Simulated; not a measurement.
Base system: BP in the zinc blende structure (space group F-43m, No. 216; a = 4.548 Å). Axes: x, y, z lie along the cube axes.

All numbers come from PBE (plane waves to 420 eV, PAW, scalar-relativistic without spin-orbit coupling), earlier PAW set.

Now apply this change: the cell is compressed by 2.66 % along x with no lateral relaxation, atoms relaxed at fixed cell.

**Question.** Predict the stress tensor and what it implies for the stiffness.

**Answer.** Stress of the strained cell less that of the base (GPa, compression positive):
```
   9.29    0.00    0.00
   0.00    2.23    0.00
   0.00    0.00    2.23
```

Then −Δσ_ii/ε with ε = -0.0266 gives secant stiffness values (nonlinear terms included at this strain): C11 ≈ 349 GPa, C12 ≈ 84 GPa and C13 ≈ 84 GPa.

As a check, the harmonic strain energy −½ V₀ Δσ:ε is 9.1 meV/atom; the computed energy rise is 9.0 meV/atom.

Whether these cells are dynamically stable was not tested.

The program is an electronic-structure code.
